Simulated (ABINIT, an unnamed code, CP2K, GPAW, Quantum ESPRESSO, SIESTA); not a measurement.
PbSe (Fm-3m, 2 atoms in the cell) computed with different codes at matched settings

Self-consistent single point.

```
CELL_PARAMETERS angstrom
      0.00000     3.13595     3.13595
      3.13595     0.00000     3.13595
      3.13595     3.13595     0.00000
ATOMIC_POSITIONS crystal
  Pb 0.00000 0.00000 0.00000
  Se 0.50000 0.50000 0.50000
```

All programs got the same cell, k-point mesh and kind of occupations (in the unnamed code's words: kpoints.mp_grid.grid = 5 5 5; scf.occupations.method = fermi_dirac; scf.occupations.width = 0.02 eV); potentials, basis and cutoffs are each program's usual ones.

```csv
code,model,pressure (GPa),k-points,cutoff
GPAW,"PBE, GPAW PAW datasets PBE (gpaw-data 1.0.1)",-1.41,10,550 eV
ABINIT,"PBE, norm-conserving pseudopotentials (PseudoDojo nc-sr-05 PBE standard)",-1.34,10,43 Ha
CP2K,"PBE, GPW, DZVP-MOLOPT-SR-GTH basis, GTH-PBE potentials (GTH_POTENTIALS)",-1.39,63,grid 400 Ry
unnamed code,"PBE, default PAW files",-1.27,10,420 eV
SIESTA,"GGA PBE, numerical atomic orbitals DZP, PseudoDojo PBE standard norm-conserving potentials (rewritten from UPF to PSML)",-0.32,63,grid 400 Ry
Quantum ESPRESSO,"PBE, GBRV 1.5 ultrasoft (PBE) pseudopotentials",-1.37,10,40 Ry
```

The spread over the programs that give each value: pressure within 1.09 GPa.

The starting cell comes from a database of computed structures (which also holds hypothetical and non-ambient phases and stackings), without a prior relaxation at this level. Its lattice was rescaled by a random factor within 2.5 % of one. On the unnamed code's run: Spin-orbit coupling is off. A gap is left out here, as mesh or smearing make it unsure.

Problem. Why do the programs differ, and what cannot be compared?

Solution. Differences of this kind can come from the potentials, where these differ, and from what each basis and cutoff leave unconverged. The valence holds different numbers of electrons (GPAW 20, ABINIT 30, CP2K 10, the unnamed code 30, SIESTA 30, Quantum ESPRESSO 20). The zero of total energies and Fermi levels follows the potentials and each program's conventions, so they are not compared here. CP2K and SIESTA use small atom-centred bases, whose incompleteness enters pressures, forces and empty levels differently from a plane-wave cutoff. The unnamed code's pressure is given at a fixed set of plane waves, as the other plane-wave codes print theirs. The programs reduce the same mesh by symmetry to different extents, which changes the work and not the result. In the pressure, SIESTA (by 1.03) lies more than 1 GPa from the median of the plane-wave programs.

This mesh misses zone-boundary points where a band edge of such crystals can lie, so no gaps are given.

Left out of this page: Elk (not drawn, or without a comparable value); FLEUR (with a known weakness of the program).

Keys are those of the unnamed code.
